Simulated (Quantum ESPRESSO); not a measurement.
Worked example: self-consistent single point of ZrO₂ (Pca2_1, 12 atoms in the cell) in Quantum ESPRESSO.

Method: PBEsol-D3(BJ), PseudoDojo standard norm-conserving (PBESOL) pseudopotentials (plane waves; Quantum ESPRESSO).

```xyz
12
Lattice="5.3121 0.0000 0.0000 0.0000 5.1182 0.0000 0.0000 0.0000 5.1273" Properties=species:S:1:pos:R:3 pbc="T T T"
Zr     5.1527     3.7516     3.8454
Zr     0.1594     1.3666     1.2818
Zr     2.4967     1.3666     3.8454
Zr     2.8154     3.7516     1.2818
O      3.3944     4.7701     4.5838
O      1.9177     0.3480     2.0201
O      0.7384     0.3480     4.5838
O      4.5737     4.7701     2.0201
O      4.0956     2.3697     0.0000
O      1.2165     2.7485     2.5636
O      1.4396     2.7485     0.0000
O      3.8725     2.3697     2.5636
```

Reference input (self-consistent single point, DFT, PBEsol, plane waves, PseudoDojo standard norm-conserving (PBESOL) pseudopotentials): ecutwfc = 85 Ry; occupations = smearing; smearing = marzari-vanderbilt; degauss = 0.019992 Ry; potentials = {Zr: Zr.upf, O: O.upf}; K_POINTS = automatic 3 3 3 0 0 0; conv_thr = 1e-10 Ry; mixing_beta = 0.4. This run's input differs from it in these lines:

```diff
@@ -19,2 +19,5 @@
   degauss = 0.019992
+  vdw_corr = 'grimme-d3'
+  dftd3_version = 4
+  dftd3_threebody = .false.
 /
```

Log, with long lists cut:

```
     Self-consistent Calculation

     iteration #  1     ecut=    85.00 Ry     beta= 0.40

     total energy              =    -669.37239639 Ry
     estimated scf accuracy    <       4.14819172 Ry

     iteration #  2     ecut=    85.00 Ry     beta= 0.40

     total energy              =    -670.47390415 Ry
     estimated scf accuracy    <       0.23782823 Ry

     iteration #  3     ecut=    85.00 Ry     beta= 0.40

     total energy              =    -670.50265772 Ry
     estimated scf accuracy    <       0.05689253 Ry

   [... 10 blocks of this kind left out ...]

     iteration # 14     ecut=    85.00 Ry     beta= 0.40

     total energy              =    -670.51926702 Ry
     estimated scf accuracy    <          5.1E-10 Ry

     iteration # 15     ecut=    85.00 Ry     beta= 0.40
     End of self-consistent calculation

     the Fermi energy is    12.3341 ev

!    total energy              =    -670.51926702 Ry
     estimated scf accuracy    <          6.8E-11 Ry
     smearing contrib. (-TS)   =       0.00000000 Ry
     internal energy E=F+TS    =    -670.51926702 Ry

     DFT-D3 Dispersion         =      -0.20580391 Ry

     convergence has been achieved in  15 iterations

     Forces acting on atoms (cartesian axes, Ry/au):

     atom    1 type  1   force =    -0.00412128    0.00841927    0.00382551
     atom    2 type  1   force =     0.00412128   -0.00841927    0.00382551
     atom    3 type  1   force =    -0.00412128   -0.00841927    0.00382551
     atom    4 type  1   force =     0.00412128    0.00841927    0.00382551
     atom    5 type  2   force =    -0.00599222    0.00537506    0.00001193
   [... lines left out ...]

     Total force =     0.028748     Total SCF correction =     0.000005

          total   stress  (Ry/bohr**3)                   (kbar)     P=     -112.91
  -0.00073358   0.00000000   0.00000000         -107.91        0.00        0.00
   0.00000000  -0.00083875   0.00000000            0.00     -123.38        0.00
   0.00000000   0.00000000  -0.00073022            0.00        0.00     -107.42

   JOB DONE.
```

The run converged in 15 iterations. Against the reference run the pressure goes from -7.99 to -11.29 GPa, the largest force stays at 0.260 eV/Å and the gap on the mesh stays at 3.753 eV.

The starting cell comes from a database of published, mostly measured structures (it also holds non-ambient and calculated ones), without a prior relaxation at this level. Its lattice was rescaled by a random factor within 2.5 % of one. With a pressure of about -11 GPa the cell is away from its equilibrium volume at this level.

Cost on one core of a shared machine: roughly 2 min.
